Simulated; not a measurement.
Step 1 of the relaxation of Ge on the P site in phosphorene, charge 0: positions (Å) and forces (eV/Å). All values below come from PBE, PAW (plane waves to 420 eV). 2×2×1 shifted k-points, spin-polarised from a moment of 1 μB. The relaxation began from host sites, with small random moves.

```
48
Lattice="13.2096 0.0000 0.0000 0.0000 13.8903 0.0000 0.0000 0.0000 20.0000" Properties=species:S:1:pos:R:3:forces:R:3 pbc="T T T"
Ge    -0.0131     0.3673    11.0171   -0.5246   -0.6478    1.0433
P      1.6428     1.8575    11.0931    1.1756    1.1434    0.0603
P      1.7055     2.7354     8.9701   -0.7298   -0.1756    0.1417
P     -0.0031     4.2260     8.9459    0.3766   -0.1441    0.1934
P      0.0027     5.0473    11.0615   -0.0065    0.0115   -0.0709
P      1.6589     6.5279    11.0539   -0.0862    0.0934   -0.0376
P      1.6599     7.3590     8.9439   -0.1177   -0.0734    0.0891
P      0.0019     8.8405     8.9508    0.0045   -0.0604   -0.1050
P     -0.0061     9.6695    11.0600   -0.0810   -0.4345   -0.0496
P      1.6210    11.1130    11.0396    0.3839    0.5665   -0.0052
P      1.7104    11.9787     8.9416   -0.7456    0.0285   -0.3089
P      0.0135    13.5065     8.8948    0.1081   -1.4092   -0.8476
P      3.2569     0.3808    11.0771    0.6468    0.3701   -0.1918
P      4.9454     1.9031    11.0580   -0.1735   -0.3665    0.0126
P      4.9523     2.7353     8.9413    0.0248   -0.1378    0.0810
P      3.2953     4.2120     8.9461    0.3268    0.3773    0.0612
P      3.2959     5.0477    11.0507    0.1693   -0.0472   -0.0028
P      4.9589     6.5289    11.0481   -0.0290    0.0110   -0.0227
P      4.9568     7.3577     8.9373   -0.0345   -0.0838    0.0729
P      3.2969     8.8412     8.9427    0.1404    0.0865   -0.0544
P      3.3023     9.6639    11.0528    0.0682   -0.0153    0.0568
P      4.9593    11.1690    11.0572   -0.0891   -0.0447    0.0170
P      4.9597    11.9860     8.9521   -0.0468    0.0833   -0.0913
P      3.2937    13.4801     8.9448    0.3138    0.0302    0.2734
P      6.5989     0.4061    11.0565    0.0203    0.2631   -0.0446
P      8.2621     1.9005    11.0480   -0.4610    0.0551    0.1805
P      8.2569     2.7261     8.9545    0.0255   -0.0882   -0.1180
P      6.6123     4.2133     8.9434   -0.0383    0.0630    0.0184
P      6.6051     5.0340    11.0519    0.0168    0.0462    0.0162
P      8.2593     6.5279    11.0612   -0.0829    0.0236   -0.0430
P      8.2560     7.3639     8.9522    0.0669   -0.1057    0.0180
P      6.6060     8.8394     8.9425   -0.0025    0.1662   -0.0267
P      6.6109     9.6739    11.0478   -0.1002   -0.0578    0.0244
P      8.2495    11.1665    11.0494    0.1282    0.0120    0.0436
P      8.2614    11.9813     8.9489   -0.0741    0.1080   -0.1403
P      6.6012    13.4854     8.9488    0.1069   -0.1421    0.0288
P      9.8818     0.4412    11.1005    0.2588   -0.0022   -0.5150
P     11.5167     1.9420    11.0369   -0.5529    0.1245    0.9081
P     11.5780     2.7482     8.9985   -0.2718   -0.0925   -0.6731
P      9.9028     4.2129     8.9520    0.0275    0.1734   -0.0296
P      9.9007     5.0370    11.0569    0.0325    0.0146    0.0181
P     11.5498     6.5318    11.0567    0.0391   -0.0534   -0.1049
P     11.5557     7.3594     8.9373    0.0093   -0.0380    0.1447
P      9.9126     8.8534     8.9501   -0.0993   -0.0579   -0.1695
P      9.9107     9.6667    11.0486   -0.1605   -0.0511    0.0770
P     11.5628    11.1144    11.0190   -0.0063    0.5599    0.3389
P     11.5410    12.0350     8.9784    0.3150   -0.2829   -0.7081
P      9.9109    13.4785     8.9539   -0.2714    0.2005    0.4412
```

The cell's energy here lies 0.53 eV above the relaxed end, reached after 7 steps.
